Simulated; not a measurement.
# Response to strain in BeTe

The reference is BeTe in the zinc blende structure (space group F-43m, No. 216; a = 5.6638 Å). Axes: x, y, z lie along the cube axes.

Strains are applied to the cell and any free atomic positions relax; under stress the whole cell relaxes.

Level of theory: PBE (plane waves to 420 eV, PAW, without spin-orbit coupling), earlier PAW set.

Notes on the quantities. energy relative to the base: free energy F.

```tsv
case	energy relative to the base	band gap	gap character	volume per atom	smallest direct gap
base	0 meV/atom	2.03 eV	indirect, Γ → X	22.71 Å³	3.64 eV
isotropic strain −1.33 %	+6.7 meV/atom	1.93 eV	indirect, Γ → X	21.82 Å³	3.61 eV
isotropic strain +2.63 %	+23 meV/atom	2.20 eV	indirect, Γ → X	24.55 Å³	___
tensor shear ε_yz = −1.97 %	+5.4 meV/atom	1.78 eV	indirect, Γ → X	22.70 Å³	___
uniaxial stress, 8 GPa compression along x	+92 meV/atom	0.68 eV	indirect, Γ → Γ–M (88 % along)	21.60 Å³	2.96 eV
uniaxial stress, 2 GPa tension along z	+3.6 meV/atom	1.93 eV	indirect, Γ → X	22.99 Å³	___
```

Q: What belongs in the blanks?

A: 
- isotropic strain +2.63 %, smallest direct gap: 3.16 eV
- tensor shear ε_yz = −1.97 %, smallest direct gap: 3.22 eV
- uniaxial stress, 2 GPa tension along z, smallest direct gap: 3.55 eV

With Te present, leaving out spin-orbit coupling can change the band edges. Stability under load was not tested beyond the relaxation. Labels are those of the standard path for the cell's own space group.

The program is an electronic-structure code.
